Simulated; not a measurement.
H on monolayer 1H WS2, one in a 3x3 cell, energies for each (79.2 Å²). Energies are against ½ H2(g), without zero-point or thermal terms; each row is named by its start.

Host crystal: monolayer 1H WS2, with a band gap (PBE, scalar-relativistic without spin-orbit coupling).

These are PBE (plane waves to 420 eV, PAW) values and carry that method's errors.

Set-up: 28 atoms; mesh 2x2x1; 0.01 eV smearing; dipole correction on; 1 atoms held, the rest relaxed; each run with such symmetry as its start has; spin-polarised, no spin-orbit, no U, no dispersion correction.

A negative adsorption energy means that the adsorbate is more stable on the surface than in its reference. Heights count from the host atoms within 0.3 Å of the top one. Moments of ungapped slabs depend on the mesh, and so do their energies: with H on top S the slab is ungapped, so this coarse mesh doesn't settle where top S ranks among the other starts.

```tsv
starting site	E_ads (eV)	height (Å)	nearest host atom (Å)	bonded to	change of the vacuum step (eV)	lateral drift (Å)	moment (μB)
top S	2.16	1.42	S 1.44	S	-0.30	0.0	0.5
over W at depth 1.6 Å (the adsorbate is not bonded to the surface)	2.26	3.12	S 3.62	none within bonding distance	0.00	0.0	1.0
hollow S-S-S	2.21	1.00	S 2.05	none within bonding distance	-0.04	0.0	1.0
bridge S-S (span 3.2 Å)	2.14	0.92	S 1.79	2 S	-0.10	0.4	1.0
```
